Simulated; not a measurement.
Consider SnS$_{2}$ in the CdI2 type structure (space group P-3m1, No. 164; a = 3.669 Å, c = 5.806 Å; layered, stacked along the Cartesian z axis). Axes: x lies along a and z along c of the hexagonal cell.

All numbers come from plane-wave PAW DFT at the PBE-D3(BJ) level (unnamed code 420 eV), no SOC.

The change: uniaxial strain ε_yy = −1.62 %, all other strain components held at zero; the atoms relax in the strained cell.

Q: Predict the stress tensor and what it implies for the stiffness.

A: Stress of the strained cell less that of the base (GPa, compression positive):
```
   0.57    0.00    0.00
   0.00    2.14    0.04
   0.00    0.04    0.23
```

Then −Δσ_ii/ε with ε = -0.0162 gives secant stiffness values (nonlinear terms included at this strain): C22 ≈ 132 GPa and C12 ≈ 35 GPa.

No phonon test of stability was made.
